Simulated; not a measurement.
Start of a relaxation of rock salt GaN, (110) cell, strained to TaN (GaN held in this type, which need not be the stable form; held in plane at the lattice of TaN) (the substrate's cell is 0.1 % off cubic on its mesh, so the two in-plane strains differ):

```yaml
crystal:
  lattice:
    - [3.12506, 0.00000, 0.00000]
    - [0.00000, 4.41300, 0.00000]
    - [0.00000, 0.00000, 2.94477]
  atoms:
    - { symbol: Ga, position: [0.00000, 0.00000, 0.00000] }
    - { symbol: N, position: [0.00000, 0.50000, 0.00000] }
    - { symbol: Ga, position: [0.50000, 0.50000, 0.50000] }
    - { symbol: N, position: [0.50000, 0.00000, 0.50000] }
```

Calculation: PBE (plane waves to 420 eV, PAW). No spin–orbit coupling. Its k-point mesh 10×7×11, Fermi–Dirac width 0.01 eV.

Held fixed: cell quantities a, b, angles; free forces relaxed under 0.01 eV/Å.

Q: What does it relax into, and how much energy is released?

A: The energy falls by 0.009 eV, and the end has space group Immm, which the start had and the run cannot lower.

```yaml
crystal:
  lattice:
    - [3.12506, 0.00000, 0.00000]
    - [0.00000, 4.41300, 0.00000]
    - [0.00000, 0.00000, 2.98211]
  atoms:
    - { symbol: Ga, position: [0.00000, 0.00000, 0.00000] }
    - { symbol: N, position: [0.00000, 0.50000, 0.00000] }
    - { symbol: Ga, position: [0.50000, 0.50000, 0.50000] }
    - { symbol: N, position: [0.50000, 0.00000, 0.50000] }
```
